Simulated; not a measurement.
(AlN)4/(MgO)4 wurtzite (10-10) superlattice on AlN (MgO held in this type, which need not be the stable form), space group Pmc2_1.

The geometry comes from a PBE relaxation.

```xyz
32
Lattice="3.1302 0.0000 0.0000 0.0000 5.0181 0.0000 0.0000 0.0000 22.7063" Properties=species:S:1:pos:R:3 pbc="T T T"
Al     0.0000    -0.0344     0.0443
N      0.0000     1.8326     0.0788
Al     1.5651     2.4241     0.9408
N      1.5651     4.3429     0.8948
Al     1.5651    -0.0745     2.7222
N      1.5651     1.8371     2.7545
Al     0.0000     2.4304     3.6460
N      0.0000     4.3456     3.6183
Al     0.0000    -0.0787     5.4298
N      0.0000     1.8365     5.4575
Al     1.5651     2.4346     6.3536
N      1.5651     4.3462     6.3213
Al     1.5651    -0.0849     8.1350
N      1.5651     1.8339     8.1810
Al     0.0000     2.4746     9.0315
N      0.0000     4.3416     8.9971
Mg     0.0000    -0.0228    10.9074
O      0.0000     1.9944    10.8346
Mg     1.5651     2.5267    11.9328
O      1.5651     4.5084    12.0045
Mg     1.5651     0.0149    13.8939
O      1.5651     2.0035    13.8418
Mg     0.0000     2.5258    14.9164
O      0.0000     4.5122    14.9610
Mg     0.0000     0.0168    16.8656
O      0.0000     2.0032    16.8211
Mg     1.5651     2.5239    17.8881
O      1.5651     4.5126    17.9403
Mg     1.5651     0.0176    19.8493
O      1.5651     1.9993    19.7776
Mg     0.0000     2.4862    20.8747
O      0.0000     4.5034    20.9475
```

Level of theory: HSE06 (plane waves to 420 eV, PAW). Scalar-relativistic, without spin–orbit coupling. Its k-point mesh 5×4×1, Fermi–Dirac width 0.01 eV. HSE06 ran on meshes of its own (5×4×1); its edges and gaps are taken over the mesh and over extra points off it, mostly where PBE has its edges.

List the levels next to the gap at (0.000, 0.000, 0.500) of this cell's own (folded) zone, from the top of the valence band (the table ends after a fixed count of bands, which can cut a degenerate set).


| band | E − E_v (eV) |
|---|---|
| v4 | -0.275 |
| v3 | -0.185 |
| v2 | -0.154 |
| v1 | 0.000 |
| c1 | 3.461 |
| c2 | 4.375 |
| c3 | 5.595 |
| c4 | 5.873 |
